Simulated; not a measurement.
# H on the (100) surface of germanium (2x1 monohydride; a constructed slab, bottom: dihydride, held), one in a cell of 66 Å², started at the site 'top H'

All values below come from r2SCAN, at the PBE geometry and the start's symmetry (plane waves to 500 eV, PAW).

Slab: 45 atoms, 12.3 Å thick at the start with caps and adatoms under the adsorbate (thin: gaps and levels are the slab's own); k 3x3x1, smearing 0.01 eV, dipole-corrected; single point; on the structure that PBE left under its start's symmetry; spin-polarised, ending with about 1.0 μB a cell; orders that need a larger cell were not tried, no spin-orbit, no U, no dispersion correction. The program's check for a lower electronic state was not made. At the end the adsorbate is bonded to an H atom taken from the surface, 0.75 Å away, and the nearest Ge atom is 4.15 Å away. In PBE it is, or lies within 0.03 eV of, the lowest of the starts that converged; the order may differ at this level.

The energy of the end state, in which the adsorbate took H from the surface and left as H2, against ½ H2(g) at the same level is 0.81 eV and the change of the step from the bottom to the top vacuum level, against the clean slab is 0.043 eV. The magnetic moment of the cell is 1.00 μB and the note is in the relaxation the adsorbate left its starting site by 0.6 Å. The cost comes out as around 50 core-minutes (rough).

A negative adsorption energy means that the adsorbate is more stable on the surface than in its reference.
